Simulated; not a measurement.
**What Mo on a Si site (antisite), symmetric start does to MoSi2**

Start from a 15-atom supercell of MoSi2 (space group I4/mmm, No. 139; a = 3.202 Å, c = 7.819 Å) at its relaxed geometry.

Perturbation: a neutral Mo on a Si site (antisite), symmetric start, atoms relaxed at fixed cell.

All numbers come from r2SCAN (PAW; 500 eV plane waves; no spin-orbit coupling). k-mesh 5×5×5 (Γ-centred); smearing 0.05 eV (Fermi–Dirac).

```yaml
pressure: 7.8 GPa (base 0.0 GPa)
energy_gained_by_relaxation: 0.07 eV
largest_displacement_of_a_host_atom_from_its_site_in_the_perfect_cell: 0.04 Å
```

In so small a cell the defect repeats every few ångströms: this is an ordered compound at several per cent, not a dilute defect. A case with no gap was solved on a k-mesh chosen for an insulator, which is coarse for it. The defect started on the symmetric site and kept its symmetry, so it may sit on a saddle. All final runs are without spin polarisation.
